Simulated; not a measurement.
Base system: Mg2Sn (space group Fm-3m, No. 225; a = 6.8176 Å; relaxed with 0.1 eV smearing). Axes: x, y, z lie along the cube axes.

The values are results of PBE, PAW, 420 eV (scalar-relativistic without spin-orbit coupling), not measurements.

Base values:

| Quantity | Value |
|---|---|
| Pressure | 0.0 GPa |
| Shortest interatomic distance | 2.952 Å |
| Band gap | zero |

Modification: uniaxial strain ε_zz = −1.00 %, all other strain components held at zero, atoms relaxed at fixed cell.

What happens to the pressure?

The pressure (mean of the normal stresses, compression positive) goes from zero to 0.4 GPa.

Predict the new energy relative to the base.

The energy grows by 0.6 meV/atom.

Estimate the effect on the shortest interatomic distance.

The shortest interatomic distance drops by 0.010 Å to 2.942 Å.

How does this affect the band gap?

The band gap is still zero.

No phonon test of stability was made.
